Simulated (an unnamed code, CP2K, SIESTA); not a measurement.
# ScCuO2 (P6_3/mmc, 8 atoms in the cell) computed with different codes at matched settings

Band-structure calculation.

```
ScCuO2
1.0
    3.22138     0.00000     0.00000
   -1.61069     2.78980     0.00000
    0.00000     0.00000    11.38010
Sc Cu O
2 2 4
Cartesian
  0.00000   0.00000   0.00000
  0.00000   0.00000   5.69005
  1.61069   0.92993   8.53508
  0.00000   1.85987   2.84503
  0.00000   1.85987   4.66971
  1.61069   0.92993   6.71039
  1.61069   0.92993  10.35976
  0.00000   1.85987   1.02034
```

Shared settings, as the unnamed code writes them: kpoints.mp_grid.grid = 11 11 3; scf.occupations.method = fermi_dirac; scf.occupations.width = 0.05 eV. Potentials and cutoffs stand in the table.

```json
[
 {"code": "unnamed code", "model": "LDA (PW92), PAW files made with PBE", "gap along the path (eV)": "2.34", "smallest direct gap (eV)": "2.34", "cutoff": "420 eV"},
 {"code": "CP2K", "model": "LDA (Pade form), GPW, DZVP-MOLOPT-SR-GTH basis, GTH-PADE potentials (GTH_POTENTIALS)", "gap along the path (eV)": "2.30", "smallest direct gap (eV)": "2.30", "cutoff": "grid 600 Ry"},
 {"code": "SIESTA", "model": "LDA PW92, numerical atomic orbitals DZP, PseudoDojo LDA standard norm-conserving potentials (rewritten from UPF to PSML)", "gap along the path (eV)": "2.36", "smallest direct gap (eV)": "2.36", "cutoff": "grid 400 Ry"}
]
```

The spread over the programs that give each value: gap along the path within 0.06 eV; smallest direct gap within 0.06 eV.

CP2K and SIESTA use small atom-centred bases, whose incompleteness enters pressures, forces and empty levels differently from a plane-wave cutoff.

The starting cell comes from a database of computed structures (which also holds hypothetical and non-ambient phases and stackings), without a prior relaxation at this level.

Keys are those of the unnamed code.
